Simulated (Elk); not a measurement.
Worked example: self-consistent single point of Al2ZnTe4 (I-4, 7 atoms in the cell) in Elk.

Method of the run: PBEsol, all-electron FP-LAPW, Elk's shipped species files, APW+lo basis with extra local orbitals (Elk).

The change in words: lattice scaled by 0.98. Reference geometry:
```
Al2ZnTe4
1.0
   -3.06037     3.06037     6.03956
    3.06037    -3.06037     6.03956
    3.06037     3.06037    -6.03956
Al Zn Te
2 1 4
Direct
  0.25000   0.75000   0.50000
  0.50000   0.50000   0.00000
  0.00000   0.00000   0.00000
  0.62731   0.13188   0.02299
  0.86812   0.89111   0.49543
  0.10889   0.60432   0.97701
  0.39568   0.37269   0.50457
```

Reference input (self-consistent single point, DFT, PBEsol, all-electron FP-LAPW, Elk's shipped species files, APW+lo basis with extra local orbitals): xctype = 22; rgkmax = 7.5; stype = 0; swidth = 0.0001 Ha; ngridk = 3 3 3; gmaxvr = 16 1/bohr; nxlo = 2; lorbcnd = true; rmtscf = 0.96; lmaxi = 3. This run's input differs from it in these lines:

```diff
@@ -31,5 +31,5 @@
 avec
-   -5.7832573606    5.7832573606   11.4131218721
-    5.7832573606   -5.7832573606   11.4131218721
-    5.7832573606    5.7832573606  -11.4131218721
+   -5.6675928937    5.6675928937   11.1848599638
+    5.6675928937   -5.6675928937   11.1848599638
+    5.6675928937    5.6675928937  -11.1848599638
```

Log, with long lists cut:

```
│ Self-consistent loop started │
│ Loop number : 1 │
 total energy                :     -29472.9317728
│ Loop number : 2 │
 total energy                :     -29472.9452707
RMS change in Kohn-Sham potential (target) :   0.3163852210     (  0.1000000000E-05)
Absolute change in total energy (target)   :   0.1349784931E-01 (  0.1000000000E-03)
│ Loop number : 3 │
 total energy                :     -29471.7953875
RMS change in Kohn-Sham potential (target) :   0.3045821233     (  0.1000000000E-05)
Absolute change in total energy (target)   :    1.146508721     (  0.1000000000E-03)
│ Loop number : 4 │
   [... lines left out ...]
Absolute change in total energy (target)   :   0.1105892421E-02 (  0.1000000000E-03)
│ Loop number : 14 │
 total energy                :     -29455.8913826
RMS change in Kohn-Sham potential (target) :   0.1545967583E-06 (  0.1000000000E-05)
Absolute change in total energy (target)   :   0.2932986717E-03 (  0.1000000000E-03)
│ Loop number : 15 │
 total energy                :     -29455.8913935
RMS change in Kohn-Sham potential (target) :   0.6968590104E-07 (  0.1000000000E-05)
Absolute change in total energy (target)   :   0.6246815610E-04 (  0.1000000000E-03)
Convergence targets achieved

│ Loop number : 16 │

Energies :
 Fermi                       :     0.143328190094
 total energy                :     -29455.8913936

Density of states at Fermi energy :   0.8781273794E-05
 (states/Hartree/unit cell)

Estimated indirect band gap :   0.6187729852E-01
 from k-point      1 to k-point      1
Estimated direct band gap   :   0.6187729852E-01
 at k-point      1

Charges :
 core                        :    164.0000000
 valence                     :    100.0000000
 interstitial                :    14.32552887
 muffin-tins (core leakage)
  species :    1 (Al)
   atom    1                 :    11.02393919     (  0.7580185116E-03)
   atom    2                 :    11.02419483     (  0.7580448430E-03)
  species :    2 (Zn)
   atom    1                 :    28.70377076     (  0.1474575663E-03)
   [... lines left out ...]
   atom    2                 :    49.73064159     (  0.7280155752E-03)
   atom    3                 :    49.73064159     (  0.7280155752E-03)
   atom    4                 :    49.73064159     (  0.7280155752E-03)
 total in muffin-tins        :    249.6744711
 total calculated charge     :    263.9631796
 total charge                :    264.0000000
 error                       :   0.3682044372E-01

│ Self-consistent loop stopped │
```

The run converged in 16 iterations. The count includes the last loop, which Elk runs after its targets are met. Against the reference run the total energy goes down by 15.0 meV/atom and the gap on the mesh goes from 1.495 to 1.684 eV.

The starting cell comes from a database of computed structures (which also holds hypothetical and non-ambient phases and stackings), without a prior relaxation at this level. Its lattice was rescaled by a random factor within 2.5 % of one. For this run, on top of that: lattice scaled by 0.98. Spin-orbit coupling is off. Values depend on the basis (sphere radii, cutoffs, local orbitals), which need not be converged.

Cost on one core of a shared machine: roughly 7 min.
